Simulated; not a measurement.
Start of a relaxation of (Ta,W)N alloy cell TaW3N4 (rock salt start), prepared with a machine-learned potential:

```
CELL_PARAMETERS angstrom
      0.00000     4.37578     4.37578
      4.37454     0.00031     4.37547
      4.37454     4.37547     0.00031
ATOMIC_POSITIONS crystal
  Ta 0.00000 0.00000 0.00000
  W  0.00000 0.00000 0.50000
  W  0.00000 0.50000 0.00000
  W  0.00000 0.50000 0.50000
  Ta 0.50000 0.00000 0.00000
  W  0.50000 0.00000 0.50000
  W  0.50000 0.50000 0.00000
  W  0.50000 0.50000 0.50000
  N  0.25286 0.24714 0.24714
  N  0.25000 0.24288 0.75712
  N  0.25000 0.75712 0.24288
  N  0.24714 0.75286 0.75286
  N  0.75286 0.24714 0.24714
  N  0.75000 0.24288 0.75712
  N  0.75000 0.75712 0.24288
  N  0.74714 0.75286 0.75286
```

Method: PBE (plane waves to 420 eV, PAW). No spin–orbit coupling; the runs are not spin-polarised. Its k-point mesh 5×5×5, Fermi–Dirac width 0.05 eV.

Held fixed: nothing of the cell; free forces relaxed under 0.03 eV/Å.

**Question.** What does it relax into, and how much energy is released?

**Answer.** The energy falls by 1.105 eV, and the end has space group Cmmm, which the start had and the run cannot lower.

```
CELL_PARAMETERS angstrom
      0.00000     4.85492     4.85492
      4.30916     0.43967     4.41526
      4.30916     4.41526     0.43967
ATOMIC_POSITIONS crystal
  Ta 0.00000 0.00000 0.00000
  W  0.00000 0.00000 0.50000
  W  0.00000 0.50000 0.00000
  W  0.00000 0.50000 0.50000
  Ta 0.50000 0.00000 0.00000
  W  0.50000 0.00000 0.50000
  W  0.50000 0.50000 0.00000
  W  0.50000 0.50000 0.50000
  N  0.24918 0.25082 0.25082
  N  0.25000 0.25605 0.74395
  N  0.25000 0.74395 0.25605
  N  0.25082 0.74918 0.74918
  N  0.74918 0.25082 0.25082
  N  0.75000 0.25605 0.74395
  N  0.75000 0.74395 0.25605
  N  0.75082 0.74918 0.74918
```
